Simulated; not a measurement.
Start of a relaxation of (BaO)2/(AgBr)2 rock salt (001) superlattice on BaO:

```yaml
crystal:
  lattice:
    - [3.94120, 0.00000, 0.00000]
    - [0.00000, 3.94120, 0.00000]
    - [0.00000, 0.00000, 11.53590]
  atoms:
    - { symbol: Ba, position: [0.00000, 0.00000, 0.00000] }
    - { symbol: O, position: [0.50000, 0.50000, 0.00000] }
    - { symbol: Ba, position: [0.50000, 0.50000, 0.24158] }
    - { symbol: O, position: [0.00000, 0.00000, 0.24158] }
    - { symbol: Ag, position: [0.00000, 0.00000, 0.49158] }
    - { symbol: Br, position: [0.50000, 0.50000, 0.49158] }
    - { symbol: Ag, position: [0.50000, 0.50000, 0.75000] }
    - { symbol: Br, position: [0.00000, 0.00000, 0.75000] }
```

Calculation: PBE (plane waves to 420 eV, PAW). Spin–orbit coupling is left out. Its k-point mesh 6×6×2, Fermi–Dirac width 0.01 eV.

Held fixed: cell quantities a, b, angles; free forces relaxed under 0.02 eV/Å.

Task: What does it relax into, and how much energy is released?

Result: The energy falls by 1.184 eV, and the end has space group P4/nmm, which the start had and the run cannot lower.

```yaml
crystal:
  lattice:
    - [3.94120, 0.00000, 0.00000]
    - [0.00000, 3.94120, 0.00000]
    - [0.00000, 0.00000, 12.75838]
  atoms:
    - { symbol: Ba, position: [0.00000, 0.00000, 0.01061] }
    - { symbol: O, position: [0.50000, 0.50000, 0.02011] }
    - { symbol: Ba, position: [0.50000, 0.50000, 0.23097] }
    - { symbol: O, position: [0.00000, 0.00000, 0.22147] }
    - { symbol: Ag, position: [0.00000, 0.00000, 0.40734] }
    - { symbol: Br, position: [0.50000, 0.50000, 0.48258] }
    - { symbol: Ag, position: [0.50000, 0.50000, 0.83424] }
    - { symbol: Br, position: [0.00000, 0.00000, 0.75900] }
```
